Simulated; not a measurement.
**What biaxial strain −0.83 %, plane normal [111], relaxed out of plane does to InP**

Start from InP in the zinc blende structure (space group F-43m, No. 216; a = 5.960 Å). Axes: x, y, z lie along the cube axes.

Perturbation: biaxial strain −0.83 %, plane normal [111], relaxed out of plane (Cartesian); in-plane vectors clamped, the third vector and the atoms free.

Method: PBE, no spin-orbit coupling. Γ-centred 10×10×10 mesh, Fermi–Dirac width 0.05 eV.

| quantity | base | changed | shift |
|---|---|---|---|
| volume per atom | 26.46 Å³ | 26.14 Å³ | -0.32 Å³ |
| shortest interatomic distance | 4.877 bohr | 4.852 bohr | -0.0242 bohr |
| energy relative to the base (free energy F) | 0 meV/atom | +1.5 meV/atom | +1.5 meV/atom |
| band gap | 0.44 eV | 0.48 eV | +0.04 eV |
| gap character | direct at Γ | direct at Γ | – |
| valence-band top at Γ (three highest levels, from the VBM) | 0.00, 0.00, 0.00 eV | 0.00, 0.00, -0.08 eV | – |
| valley order (the lowest conduction-band minima on the path, energy above the VBM, named in the base's zone) | Γ 0.44 eV; L along ⟨111⟩ 1.38 eV; X along ⟨100⟩ 1.85 eV | Γ 0.48 eV; L along [1-11] 1.35 eV; L along [111] 1.49 eV; X along [100] 1.79 eV | – |
| out-of-plane strain | – | +0.46 % | – |
| ratio −ε⊥/ε∥ | – | 0.56 | – |
| mean in-plane stress (compression positive) | – | +1.1 GPa | – |

Cost of the whole job for the changed cell (relaxation, final SCF and bands): very roughly 29 core-seconds.

Stability against distortions was not tested. Labels are those of the standard path for the cell's own space group.
